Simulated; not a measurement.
Where the default PAW files enter, the runs use the earlier of the program's two default sets.

Here is the system:

```yaml
crystal:
  lattice:
    - [2.96561, 0.00000, 0.00000]
    - [-1.48280, 2.56829, 0.00000]
    - [1.48280, 0.85610, 2.42141]
  atoms:
    - { symbol: Mg, position: [0.00000, 0.00000, 0.00000] }
    - { symbol: O, position: [0.00000, 0.50000, 0.50000] }
```

Space group of this cell: Fm-3m, rock salt. The cell is taken as given; by r2SCAN its mean pressure is 1.7 GPa.

All values below come from r2SCAN (plane waves, PAW).

The current runs along the normal of the first two printed vectors; no spin-orbit coupling. Scaled by the factor s: both lengths across the current (ions clamped). Meshes 14×14×14 and 12×12 across the current in all rows.

```
s     mean pressure (GPa)  slowest mid-gap decay constant κ (1/Å)
----  -------------------  --------------------------------------
0.98                  9.2                                   0.378
1.00                  1.7                                   0.363
1.02                 -4.7                                       ?
```

Take the slope of the slowest mid-gap decay constant κ against ln s from the two given rows, extrapolate to s = 1.02, and say what the run there gives.

Slope = (0.378 − 0.363) / ln 0.98 = -0.742 1/Å. The line gives 0.363 + (-0.742) × ln 1.02 = 0.348 1/Å. The run gives 0.346 1/Å, 0.002 1/Å under the line, 16 % of the predicted step.
